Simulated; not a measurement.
Take a 24-atom supercell of TiAl (space group P4/mmm, No. 123; a = 2.824 Å, c = 4.071 Å) at its relaxed geometry as the base.

(Cell as relaxed with PBE.)

Levels (PAW): PBE (420 eV, scalar-relativistic without spin-orbit coupling); PBEsol (420 eV, without spin-orbit coupling).

Each level relaxes its own structure.

Now apply this change: one Ti atom is replaced by Zn, atoms relaxed at fixed cell, starting from a slightly rattled geometry.

| quantity | PBE | PBEsol |
|---|---|---|
| pressure | -0.4 GPa | ___ |
| largest displacement of a host atom from its site in the perfect cell | 0.06 Å | ___ |

**Question.** What does PBEsol give?

**Answer.** 
- pressure, PBEsol: -0.5 GPa
- largest displacement of a host atom from its site in the perfect cell, PBEsol: 0.06 Å

The two agree on the largest displacement of a host atom from its site in the perfect cell. Neither level is exact; PBEsol is the comparison here, not a measurement.

In so small a cell the defect repeats every few ångströms: this is an ordered compound, not a dilute defect. The final runs are not spin-polarised.
